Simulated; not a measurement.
A self-consistent single point of CsPbI3 (Pnma, 20 atoms in the cell) with the unnamed code.

Level of theory: PBE, PAW files (plane waves; the unnamed code).

```
CsPbI3
1.0
   10.85494     0.00000     0.00000
    0.00000     4.94020     0.00000
    0.00000     0.00000    18.37740
Cs Pb I
4 4 12
Cartesian
  0.88229   3.70515  12.35182
  9.97265   1.23505   6.02558
  4.54518   1.23505   3.16312
  6.30976   3.70515  15.21428
  1.75687   1.23505  17.26042
  9.09807   3.70515   1.11698
  3.67060   3.70515   8.07172
  7.18434   1.23505  10.30568
  3.66039   3.70515   0.03749
  7.19455   1.23505  18.33991
  1.76708   1.23505   9.22619
  9.08786   3.70515   9.15121
  0.31772   1.23505   2.06397
 10.53721   3.70515  16.31343
  5.10975   3.70515  11.25267
  5.74519   1.23505   7.12473
  3.21654   1.23505  14.46871
  7.63840   3.70515   3.90869
  2.21093   3.70515   5.28001
  8.64401   1.23505  13.09739
```

Reference input (self-consistent single point, DFT, PBE, plane waves, PAW files): basis.ecutwfc = 420 eV; kpoints.mp_grid.grid = 2 3 1; hamiltonian.xc = pbe; hamiltonian.pseudopotentials = {kind: paw} (the program's default PAW files); scf.occupations.method = gaussian; scf.occupations.width = 0.05 eV. This run's input differs from it in these lines:

Unnamed-code input:
```diff
@@ -28,3 +28,3 @@
 basis:
-  ecutwfc: 420.0 eV
+  ecutwfc: 335.0 eV
 kpoints:
```

The program printed (abridged):

```
SCF iter   1: F=—  HF=-160504.376779 eV  |F-HF|=—  |Δ(HF+E_count)|=         —  Δρ=2.14e-2  dr2=2.39e1  ethr=3.10e-3  ⟨swp⟩=10.8  Hψ=3577  notcnv=0
all-band conjugate gradients solve this SCF's bands
preconditioner: auto → Resta (q_TF=auto, 2.233 Å⁻¹)
SCF iter   2: F=—  HF=-160497.632982 eV  |F-HF|=—  |Δ(HF+E_count)|=    6.74e0  Δρ=1.01e-2  dr2=3.90e0  ethr=3.10e-3  ⟨swp⟩=3.2  Hψ=1064  notcnv=0  defer=99
   [... lines left out ...]
SCF iter   7: F=—  HF=-160496.016062 eV  |F-HF|=—  |Δ(HF+E_count)|=   3.42e-4  Δρ=3.53e-5  dr2=2.65e-5  ethr=8.90e-8  ⟨swp⟩=2.0  Hψ=1123  notcnv=0  defer=101
SCF iter   8: F=—  HF=-160496.016121 eV  |F-HF|=—  |Δ(HF+E_count)|=   5.93e-5  Δρ=1.22e-5  dr2=2.73e-6  ethr=8.95e-9  ⟨swp⟩=2.0  Hψ=1123  notcnv=0  defer=101
SCF iter   9: F=—  HF=-160496.016127 eV  |F-HF|=—  |Δ(HF+E_count)|=   5.69e-6  Δρ=3.31e-6  dr2=1.80e-7  ethr=9.23e-10  ⟨swp⟩=2.0  Hψ=867  notcnv=0  defer=101
SCF iter  10: F=-160496.016127 eV  HF=-160496.016127 eV  |F-HF|=1.23e-8  |Δ(HF+E_count)|=   4.27e-7  Δρ=8.90e-7  dr2=1.10e-8  ethr=3.38e-11  ⟨swp⟩=18.2  Hψ=4952  notcnv=0
SCF 1 converged in 10 iterations: F = -160496.016127 eV  dr2 = 1.10e-8
Free energy (F): -160496.016127 eV
Internal energy: -160496.016127 eV  (E = F + TS)
E sigma→0 (E₀):  -160496.016127 eV
Fermi energy:    4.795599 eV
--- Forces (eV/Å), atoms counted from 1 ---
  atom   1  Cs    -0.01484004     0.00000000     0.01056933
  atom   2  Cs     0.01484004     0.00000000    -0.01056933
  atom   3  Cs     0.01484004     0.00000000     0.01056933
  atom   4  Cs    -0.01484004     0.00000000    -0.01056933
  atom   5  Pb     0.03229870    -0.00000000    -0.04158994
  atom   6  Pb    -0.03229870     0.00000000     0.04158994
  atom   7  Pb    -0.03229870    -0.00000000    -0.04158994
  atom   8  Pb     0.03229870     0.00000000     0.04158994
  atom   9  I     -0.11772840     0.00000000    -0.07482132
   [... lines left out ...]
  atom  20  I     -0.06171954     0.00000000    -0.12323405
--- Stress (GPa, compression-positive) ---
       -0.453922       0.000000       0.000000
        0.000000      -0.475139       0.000000
        0.000000       0.000000      -0.529323
  P = ⅓ Tr σ = -0.4861 GPa (-4.861 kbar)
  The stress holds the Pulay correction. Without it, at fixed plane waves, as pw.x and ABINIT print it: P = -0.6901 GPa
```

The run converged in 10 iterations. Against the reference run the free energy rises by 3.9 meV/atom, the pressure stays at -0.49 GPa, the largest force moves little (0.195 to 0.194 eV/Å) and the gap on the mesh stays at 2.546 eV.

The starting cell comes from a database of computed structures (which also holds hypothetical and non-ambient phases and stackings), without a prior relaxation at this level. Its lattice was rescaled by a random factor within 2.5 % of one. Spin-orbit coupling is off. The unnamed code's pressure includes its estimate of the finite-basis (Pulay) stress. The cutoff lies below the one recommended for these files.

Cost on one core of a shared machine: roughly 40 s.
